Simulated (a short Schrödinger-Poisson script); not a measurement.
Solved with a short Schrödinger-Poisson script written for these runs: 1D Poisson equation in equilibrium, electrons quantum, Hartree (BenDaniel-Duke, 12 states a valley, the channel's in-plane mass for all, wave functions ending at the dielectric), parabolic valleys, classical holes, full ionisation, no traps, pinning or gate leakage.

Stack: MOS inversion layer, ZrO2 on p-type In0.53Ga0.47As, at 400 K.

| layer | material | thickness (nm) | Na (cm⁻³) |
|---|---|---|---|
| 1 | ZrO2 | 7.9 | - |
| 2 | In0.53Ga0.47As | 490 | 6.7e17 |

Constants are typed, rounded textbook-type inputs, not results; the design itself was drawn at random and stands for no fabricated device. ZrO2: permittivity 25, conduction-band edge (eV) 1.91, gap (eV) 5.7, electron mass (mₑ) 0.3. In0.53Ga0.47As: permittivity 13.9, conduction-band edge (eV) 0, gap (eV) 0.74, Nv at 300 K (cm⁻³) 7.7e18.

Channel valleys (confinement mass, in-plane density-of-states mass, number): Γ 0.041, 0.041, 1. At the gate the conduction-band edge of layer 1 lies 2.18 eV − eVg above the Fermi level of the channel; the field vanishes at the back. Gaps are held at their typed values at every temperature. Mesh 0.03 nm at interfaces.

Gate and field steps stay those of the base.

One input was changed, with this effect: sheet density of all electrons at Vg = 1.1 V 2.51e12 → 3.84e12 cm⁻²; capacitance at Vg = 1.1 V 1.09 → 1.16 μF/cm²; centroid of the channel electrons at Vg = 1.1 V 4.30 → 4.26 nm; gate voltage at 1e11 electrons/cm² 0.63 → 0.43 V.

Task: Which change was it?
(A) gate barrier 2.18 → 1.98 eV
(B) substrate doping 6.7e+17 → 1.3e+18 cm^-3

Result: A, gate barrier 2.18 → 1.98 eV

Above a few 1e12 electrons/cm² a light Γ valley is non-parabolic and upper valleys begin to fill, which the model leaves out.
